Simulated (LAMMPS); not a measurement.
Molecular dynamics of Si (diamond structure) with 75 % of Si sites Ge, 1000 atoms, bulk, with Monte Carlo swaps of unlike atoms between MD steps at 400 K (30 attempts an atom).

Computed with classical MD, pair style tersoff, file SiCGe.tersoff (SiCGe.tersoff-Si(D)-Ge) (LAMMPS).

The volume per atom is 22.146 ± 0.004 Å³ and the warren-Cowley parameter Ge-Ge, first shell (negative: neighbours more often than at random; error set to 0.002 at least) comes out as 0.000 ± 0.002. The warren-Cowley parameter Ge-Si, first shell (negative: neighbours more often than at random; error set to 0.002 at least) comes out as 0.000 ± 0.006 and the warren-Cowley parameter Si-Si, first shell (negative: neighbours more often than at random; error set to 0.002 at least) comes out as 0.00 ± 0.02. The energy change from the random arrangement comes out as 0 meV/atom and the cost is roughly 5 core-minutes.

Potential: file SiCGe.tersoff of the LAMMPS distribution; its header cites Tersoff, Phys Rev B, 39, 5566 (1989).

Errors shown are sampling errors alone.
